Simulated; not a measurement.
Si3Ru2 (Pbcn, No. 60) was calculated with PBE-D3(BJ) (PAW).

Numerical settings: plane-wave cutoff 500 eV, no spin polarisation, scalar-relativistic PAW data made under PBE.

Computed at the level's own relaxed cell.

Q: Estimate the equilibrium volume per atom that the calculation returns.

A: 
equilibrium volume per atom: 13.54 Å³/atom

Note: the relaxation could not lower the start's symmetry, so the cell can be a saddle point above a distorted one.

The computed numbers hold no vibrational or temperature effects.

The result took about 60 core-minutes (a rough figure).
